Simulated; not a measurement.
# Hf$_{3}$N$_{4}$ (space group Fd-3m, No. 227; a cell from a computed database, its experimental status unchecked)

```cif
data_Hf24N32
_chemical_formula_sum 'Hf24 N32'
_space_group_name_H-M_alt 'Fd-3m :1'
_space_group_IT_number 227
_space_group_name_Hall 'F 4d 2 3 -1d'
_cell_length_a 9.00430
_cell_length_b 9.00430
_cell_length_c 9.00430
_cell_angle_alpha 90.000
_cell_angle_beta 90.000
_cell_angle_gamma 90.000
loop_
_atom_site_label
_atom_site_type_symbol
_atom_site_symmetry_multiplicity
_atom_site_Wyckoff_symbol
_atom_site_fract_x
_atom_site_fract_y
_atom_site_fract_z
_atom_site_occupancy
Hf1 Hf 16 d 0.62500 0.62500 0.62500 1
Hf2 Hf 8 a 0.00000 0.00000 0.00000 1
N1 N 32 e 0.38274 0.38274 0.38274 1
```
(The calculation used a cell of 14 atoms; values per cell refer to that cell.)

Method: PBEsol (PAW; 420 eV plane waves; no spin-orbit coupling). k-mesh 5×5×5 (Γ-centred); smearing 0.05 eV (Fermi–Dirac).

The volume per atom is 13.04 Å³ and the density is 10.76 g/cm³. The band gap is 0.78 eV, indirect, X → Γ and the electron mass (degenerate bands, along [100]) is 0.15, 0.63 mₑ. The hole mass at X (degenerate bands) is 1.77 mₑ along Γ–X and 0.48 mₑ along the cube axes perpendicular to it, and the lowest conduction-band minima above the VBM is Γ 0.78 eV; L along ⟨111⟩ 2.26 eV. The total energy is -6902.832 eV/atom (σ→0; compares only within this code and set-up).

With Hf present, leaving out spin-orbit coupling can change the band edges. Effective masses come from finite differences of ±0.01 Å⁻¹. Stability against distortions was not tested.
